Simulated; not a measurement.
Cell and atoms of liquid or glassy (it is in mid-quench) silicon oxynitride (Si45O18N48): The frame is taken from the quench, at a set temperature of 1485 K (mean kinetic temperature of the ramp that ends there 1494 K), run with the CHGNet potential and a short-range wall. O and N atoms were pushed apart under 1.9 Å during the dynamics, to hinder bonds among them. The volume is set by the preparation, not predicted. It is a model cell: composition and starting density were chosen by hand, and all elements were melted together. Levels lie close to the Fermi energy in this frame, and no moments were tried. The stretch lasted under a few ps.

```xyz
111
Lattice="11.2354 0.0000 0.0000 0.0000 11.2354 0.0000 0.0000 0.0000 11.2354" Properties=species:S:1:pos:R:3 pbc="T T T"
Si     7.4087    10.0476     6.1025
Si     2.5904     6.4544     8.7348
Si     8.9806     6.0780     6.3285
Si    10.9781     1.9317     5.2811
Si     4.9280     7.7739     9.9921
Si     7.8287     2.1431     0.1101
Si     5.3610    10.2133     2.7903
Si     8.4206     1.9117     3.8144
Si    11.1004     8.0417     5.3700
Si     8.9324     3.7095     8.7285
Si    10.2540     8.4049     9.3806
Si     8.1796    10.9049     1.7183
Si    10.9636     2.5466    10.7785
Si    10.3971    10.4842     6.7464
Si    10.0275     4.3911     4.2419
Si    10.6403     9.3422     1.3627
Si     7.8425     4.9126     0.2568
Si    10.9472     1.1434     2.2872
Si     6.1885     8.0206     4.3040
Si     2.6194     4.4179     7.4177
Si    10.2315     6.2803     1.6788
Si     3.4515    11.2051     0.2011
Si     8.2861     5.5386     3.3300
Si     6.6308     1.6202     8.7835
Si     0.5142    10.5972     9.9699
Si     3.1508     3.2905     2.0467
Si     7.6490     6.5503     8.9615
Si     5.8636     5.6373     4.6550
Si     3.7819     3.3708     4.6984
Si     3.9181     1.4872     7.1726
Si     0.6661     5.6348    10.2687
Si     8.0191     1.3229     6.6531
Si     6.3062     7.5261     7.2714
Si     4.9000     2.3631    11.1100
Si     2.8670     9.8861     8.7905
Si     6.9618     9.4919     9.0164
Si     2.2025    10.5698     2.2603
Si     1.3960     1.3770     8.1034
Si     6.3558    10.9027    10.7149
Si     2.7710     4.0192    10.0364
Si     1.4345     7.9172     2.8838
Si     6.2235     3.3300     2.5680
Si    10.8181     5.9759     7.8110
Si     2.8267     6.2652     0.5668
Si     5.6131     0.9692     4.8101
O      8.7238    10.9160     6.9747
O     10.8151     2.0529     1.0610
O      4.3106     6.9769     0.0374
O      9.0003     9.5231     1.4630
O      6.3708     2.5349    10.2651
O      5.2629     1.8282     8.0216
O      3.2048     4.2971     5.8317
O      3.8996     2.8749     9.9399
O      1.0156     7.3588     4.4382
O      0.4045     1.6824     3.5770
O      6.6870    10.3466     1.8289
O      5.3226     8.5445     2.9986
O      2.0703     9.2613     3.2443
O      4.9036    10.8477     4.1413
O      0.0452     5.9455     0.5215
O     10.9645     3.5568     5.2533
O     10.7812     5.0896     2.9241
O      2.5426     7.1187     1.9792
N      7.9797     2.5325     7.8989
N      9.2627     5.8815     4.6797
N      8.9972     0.9122     2.7569
N      9.6500     4.7445     7.4554
N      1.9200     6.6960    10.4232
N      2.4673     2.7089     7.6141
N      1.4944     5.8930     7.3943
N     10.3252     7.0507     6.5448
N      8.7237     5.7428     1.5755
N      9.1294     1.4851     5.3882
N      5.8234     9.3603    10.2755
N      4.7641     3.0046     1.4462
N      5.8553     6.8443     8.7442
N     10.6807     9.6620     5.3492
N      2.7264     0.2638     7.8686
N      0.6613     1.3223     9.7376
N      6.8969     6.4855     3.5354
N      7.0437    11.2220     9.0300
N      8.5160     3.7905     3.5829
N      7.4694     6.3886     7.1536
N      8.0056     5.0645     9.7724
N      0.1067     1.0059     6.6785
N      3.0265     4.5182     0.6022
N     10.9696     6.7531     9.2531
N      6.5764     1.8888     3.5591
N      4.2212     1.8963     5.3768
N      8.5061     8.3213     9.2674
N     10.7923     9.7631     8.2954
N      2.6677     3.1783     3.5785
N      7.7776     0.5158     0.2987
N      4.7753     0.5519    10.6232
N      5.3479     4.1961     4.0717
N      9.2527     2.8304    10.2875
N      0.5850     3.9406     9.9617
N      7.4541     9.0437     4.7569
N      3.9199    10.4445     1.8200
N      0.3429    10.6901     2.1519
N      2.6602     1.4405     0.8238
N      3.3884     8.1783     8.8315
N      2.2287     1.1403     2.0880
N      6.6730     9.2519     7.3866
N      2.2783    10.5172    10.3956
N     11.0052     7.8957     2.1413
N     10.9142     9.5030    10.8372
N      6.6909     0.4388     6.0970
N      7.2117     3.5732     1.0357
N      5.3506     7.0145     5.6276
N      3.2607     5.0327     8.8087
```

All values below come from PBE, scalar-relativistic without spin-orbit coupling (plane waves to 420 eV, PAW). Sampling: the zone centre alone; Fermi-Dirac width 0.1 eV; no spin polarisation. One k-point is coarse where levels lie close to the Fermi energy, as here: forces can move by some tenths of an eV/Å on a denser mesh.

Q: What static pressure (without the ions' kinetic part) does the frame have on this sampling and cutoff?

A: -2.5 kbar

Q: Give the DFT forces beside those of the CHGNet potential, and the mean absolute difference of the components.

A: 
```csv
atom,Fx,Fy,Fz,Fx CHGNet,Fy CHGNet,Fz CHGNet
Si1,-0.18,0.01,-1.13,0.28,0.09,-0.94
Si2,-3.04,8.38,0.30,-2.80,6.41,0.36
Si3,-1.96,-0.70,0.20,-1.40,-0.45,0.44
Si4,-1.38,-2.29,-0.86,-0.81,-2.01,-0.50
Si5,-1.53,0.74,-1.09,-0.92,0.58,-1.27
Si6,1.91,3.44,-0.55,0.71,3.46,-1.27
Si7,-2.40,-3.87,-3.60,-1.99,-3.23,-2.52
Si8,-4.00,4.00,3.01,-3.06,3.78,3.21
Si9,-0.49,1.11,0.45,-0.67,0.54,0.58
Si10,-0.54,1.57,1.01,-0.51,0.84,0.77
Si11,0.05,2.22,-0.06,0.45,1.84,-0.28
Si12,2.10,1.47,1.33,2.22,1.71,1.27
Si13,0.68,0.04,-4.55,0.80,0.30,-4.06
Si14,1.95,1.50,1.49,1.53,1.64,0.96
Si15,1.82,0.93,-1.64,0.54,1.28,-1.99
Si16,0.67,2.15,-0.57,0.68,1.88,-0.83
Si17,-0.54,2.61,0.76,0.95,1.06,0.69
Si18,-0.45,-5.59,2.35,-1.04,-4.84,2.14
Si19,1.53,-0.36,-0.70,1.13,-0.86,-0.54
Si20,-2.31,-1.30,-5.50,-1.91,-1.16,-4.41
Si21,6.23,-0.18,2.25,5.19,-0.18,2.22
Si22,-0.34,0.18,1.76,-0.17,-0.31,1.37
Si23,-2.49,0.27,-1.80,-1.61,-0.15,-0.93
Si24,0.99,-0.13,-0.33,1.09,-0.16,-0.10
Si25,1.99,2.37,-2.81,1.19,2.49,-2.09
Si26,-0.02,-0.67,-3.65,0.24,0.39,-2.22
Si27,0.00,0.80,0.40,-0.52,1.08,-0.88
Si28,0.04,1.42,0.40,0.55,1.40,0.30
Si29,1.92,0.85,-0.03,1.45,0.91,-0.10
Si30,-3.22,1.67,-0.69,-2.85,1.65,-0.55
Si31,-4.55,1.03,2.18,-3.06,0.77,1.48
Si32,3.02,-0.03,-0.70,2.18,-0.42,-0.21
Si33,-3.69,1.18,-5.10,-2.25,1.06,-3.13
Si34,-2.03,-2.35,-0.06,-0.84,-1.46,-0.41
Si35,-1.42,0.24,0.37,-0.15,0.69,0.62
Si36,3.89,-0.29,-1.59,2.78,-0.24,-1.06
Si37,-0.71,1.38,1.34,-0.68,0.24,0.87
Si38,-1.27,0.67,-1.19,-1.21,0.82,-1.47
Si39,-1.59,3.13,0.56,-0.87,2.46,-0.39
Si40,-0.85,-1.48,3.99,-1.20,-1.05,2.90
Si41,-2.77,-3.92,0.17,-2.43,-3.25,0.12
Si42,-2.23,-0.89,-0.08,-1.88,-0.87,0.56
Si43,4.33,0.05,-2.59,3.17,0.29,-1.97
Si44,2.10,0.64,0.79,1.60,0.84,0.33
Si45,-0.29,1.50,-0.81,-0.08,1.16,-0.27
O46,0.52,-0.93,-0.18,0.31,-0.62,0.14
O47,0.04,2.35,-2.57,-0.03,1.93,-1.84
O48,0.72,0.07,-0.06,0.62,0.17,0.08
O49,0.28,0.79,0.41,0.32,0.43,0.40
O50,2.36,-1.21,-1.20,1.40,-0.89,-0.97
O51,-1.09,0.26,-0.98,-1.07,0.16,-0.90
O52,-0.10,2.74,3.19,-0.06,2.57,2.54
O53,-0.25,-0.19,0.59,-0.18,-0.12,0.37
O54,-0.32,-0.05,0.00,-0.16,-0.12,-0.37
O55,-1.71,1.49,5.68,-1.51,0.94,4.49
O56,-2.19,-0.03,1.52,-2.00,-0.21,1.28
O57,0.22,0.48,1.40,0.09,0.73,1.03
O58,1.56,2.89,0.86,1.63,2.93,0.77
O59,0.97,2.00,2.66,0.84,1.81,2.09
O60,-1.00,-1.08,-0.22,-0.88,-1.00,-0.17
O61,0.46,0.49,0.27,0.10,0.43,0.03
O62,0.36,0.54,-0.58,0.45,0.63,-0.90
O63,-0.49,-1.23,-0.54,-0.56,-1.10,-0.64
N64,-2.52,-2.33,-0.06,-1.89,-1.75,0.15
N65,-0.14,0.11,0.27,-0.07,0.08,0.71
N66,3.36,-4.30,-5.33,2.92,-4.23,-5.17
N67,0.20,0.41,0.52,0.01,0.18,0.93
N68,2.02,-0.88,-1.68,1.75,-0.92,-0.94
N69,-0.32,-1.12,0.60,0.13,-1.59,0.39
N70,-0.66,-1.13,1.54,-0.41,-0.88,0.93
N71,1.12,1.12,1.15,0.88,0.69,0.70
N72,-2.76,0.23,-0.67,-3.06,0.00,-1.18
N73,0.83,2.61,-2.99,0.80,2.54,-2.79
N74,-0.51,-3.47,-0.08,-0.44,-3.40,0.12
N75,2.58,-0.71,1.90,1.93,-0.97,1.20
N76,-0.35,1.75,3.99,-0.55,1.32,3.47
N77,0.52,-1.94,-0.42,0.42,-1.31,-0.06
N78,2.66,-1.57,-0.46,1.82,-1.27,-0.43
N79,-1.64,-1.78,0.02,-1.63,-1.50,-0.03
N80,-1.45,-0.78,1.14,-1.09,-0.39,0.79
N81,-0.29,0.73,2.13,-0.06,0.89,2.00
N82,0.55,-2.35,0.74,0.58,-2.18,0.71
N83,4.91,-1.84,-0.22,4.32,-1.31,-0.08
N84,1.07,-0.45,-0.64,0.33,0.12,-0.03
N85,0.89,-0.73,1.62,1.08,-0.73,1.40
N86,-2.20,1.21,-0.27,-2.17,0.87,-0.34
N87,-2.14,1.27,1.10,-1.81,0.97,0.76
N88,1.01,-1.06,0.99,0.60,-0.90,0.82
N89,2.01,-3.02,3.20,2.03,-3.04,2.75
N90,-2.12,-1.85,0.27,-2.13,-1.18,0.29
N91,1.13,0.19,1.83,1.23,-0.02,2.06
N92,-1.16,1.17,-2.46,-0.92,0.72,-2.47
N93,-1.19,-1.07,-1.11,-0.53,-0.75,-0.64
N94,3.89,1.44,1.15,2.45,1.40,1.47
N95,-0.82,-0.99,-0.71,-1.06,-1.34,-1.15
N96,0.12,-0.51,1.04,0.05,-0.50,0.93
N97,2.08,0.17,0.65,2.15,-0.10,0.95
N98,-0.46,1.05,0.92,-0.77,0.76,0.85
N99,-0.75,0.45,-2.90,-0.98,0.56,-2.45
N100,-1.08,-0.32,-2.13,-1.00,0.07,-1.69
N101,0.38,0.95,0.78,-0.83,-0.25,2.33
N102,1.56,-0.40,0.19,1.26,-0.20,0.05
N103,-1.18,-0.53,-0.50,0.69,0.47,-2.23
N104,-1.92,-3.21,-0.12,-1.44,-2.90,0.17
N105,0.08,-1.76,-0.88,-0.07,-1.82,-1.39
N106,0.33,-1.30,0.33,0.38,-1.26,0.38
N107,-2.06,-3.06,1.25,-1.74,-2.46,1.20
N108,-1.78,0.50,-1.75,-1.77,0.60,-1.72
N109,0.84,-2.02,1.19,0.90,-1.49,0.96
N110,1.07,0.97,0.02,0.66,1.05,-0.33
N111,5.03,-2.74,1.21,3.97,-2.30,1.42
```
(forces in eV/Å)
Mean absolute difference 0.380 eV/Å against an r.m.s. DFT component of 1.89 eV/Å.
